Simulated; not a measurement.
## Short convergence ladders for GaSb (F-43m, 2 atoms in the cell)

```yaml
crystal:
  lattice:
    - [0.00000, 3.06525, 3.06525]
    - [3.06525, 0.00000, 3.06525]
    - [3.06525, 3.06525, 0.00000]
  atoms:
    - { symbol: Ga, position: [0.00000, 0.00000, 0.00000] }
    - { symbol: Sb, position: [0.25000, 0.25000, 0.25000] }
```

Base method: PBEsol, default PAW files made with PBE (plane waves).

Base settings: basis.ecutwfc = 420 eV; kpoints.mp_grid.grid = 7 7 7; hamiltonian.xc = pbesol; hamiltonian.pseudopotentials = {kind: paw} (the program's default PAW files); scf.occupations.method = fermi_dirac; scf.occupations.width = 0.02 eV.

The count of work is k-points × plane waves × bands × iterations; it is no time. Core times come from one kind of shared machine, to one figure; runs under 30 s give none.

**Zone-centre phonons against the mesh**

In this ladder: phonons.method = dfpt.

Frequencies are those of the unrelaxed cell, without the LO-TO term of polar crystals. The 0.0 at 3 3 3 is that of the acoustic modes: on so coarse a mesh no optical mode comes out with a real frequency, which is an artefact of the mesh and no instability of GaSb.

Only quantities that move along the ladder and can be compared are tabulated.

| kpoints.mp_grid.grid | highest zone-centre frequency (cm⁻¹) | core time / last (rough) |
|---|---|---|
| 3 3 3 | 0.0 | – |
| 4 4 4 | 134.8 | – |
| 5 5 5 | 176.2 | – |
| 6 6 6 | 193.9 | – |
| 9 9 9 | 210.9 | – |
| 11 11 11 | 214.1 | – |
| 14 14 14 | 216.0 | 0.2 |
| 17 17 17 | 216.8 | 0.4 |
| 21 21 21 | 217.3 | 1 |

Coarsest kpoints.mp_grid.grid that holds the highest zone-centre frequency within 5 cm⁻¹ of the last step, with all finer ones: 11 11 11; the step before is off by 6.4 cm⁻¹.

**The size of a vacancy's supercell**

On GaSb (F-43m, 4 atoms in the cell), and larger cells.

Steps: 2 x 1 x 1 supercell, one Ga atom taken out, nothing relaxed; 2 x 2 x 1 supercell, one Ga atom taken out, nothing relaxed; and so on, with the mesh thinned in proportion.

Only quantities that move along the ladder and can be compared are tabulated.

```tsv
atoms	energy of the cell with the vacancy less the whole one (holds the removed atom on the program's zero: only its change counts) (eV)	count of work / last
4	3745.432	0.11
8	3745.502	0.28
16	3745.500	0.24
24	3745.518	1.0
```

Smallest size that holds the energy of the cell with the vacancy less the whole one (holds the removed atom on the program's zero: only its change counts) within 0.05 eV of the last step, with all finer ones: 8, at 0.28 of the last step's count of work; the step before is off by 0.085 eV. The cells of 4 and 8 atoms are one primitive cell thick in at least one direction, so that vacancies there sit on neighbouring Ga sites, and the last step is itself small: this agreement doesn't show the limit of a lone vacancy.

On the base run: the starting cell has typed, rounded lattice constants, without a prior relaxation at this level. Its lattice was rescaled by up to half a per cent. The run gives no clean gap (levels at the Fermi energy touch, overlap or are partly filled at this smearing), which alone does not show that the compound is a metal.

Left out of this page: 2 runs of the series stopped by limits of time or memory.

Keys are those of the program.
